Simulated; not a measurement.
The starting structures come from a database of crystals and need not be the phases stable at ambient conditions.

 Where the default PAW files enter, the runs use the earlier of the program's two default sets.

```yaml
crystal:
  lattice:
    - [4.50617, 0.00000, 0.00000]
    - [0.00000, 4.50617, 0.00000]
    - [0.00000, 0.00000, 6.34882]
  atoms:
    - { symbol: Al, position: [0.00000, 0.00000, 0.00000] }
    - { symbol: In, position: [0.50000, 0.50000, 0.50000] }
    - { symbol: Sb, position: [0.00000, 0.50000, 0.23337] }
    - { symbol: Sb, position: [0.50000, 0.00000, 0.76663] }
```

Space group of this cell: P-4m2. The cell is taken as given.

All values below come from r2SCAN (plane waves, PAW).

The current runs along the normal of the first two printed vectors; no spin-orbit coupling. Scaled by the factor s: all lengths (ions clamped). Meshes 8×8×6 and 8×8 across the current in all rows.

```csv
s,mean pressure (GPa),slowest mid-gap decay constant κ (1/Å)
0.98,3.3,0.104
1.00,-0.1,0.071
1.02,-2.6,?
```

**Question.** Take the slope of the slowest mid-gap decay constant κ against ln s from the two given rows, extrapolate to s = 1.02, and say what the run there gives.

**Answer.** Slope = (0.104 − 0.071) / ln 0.98 = -1.63 1/Å. The line gives 0.071 + (-1.63) × ln 1.02 = 0.039 1/Å. The run gives 0.042 1/Å, 0.003 1/Å over the line, 10 % of the predicted step.
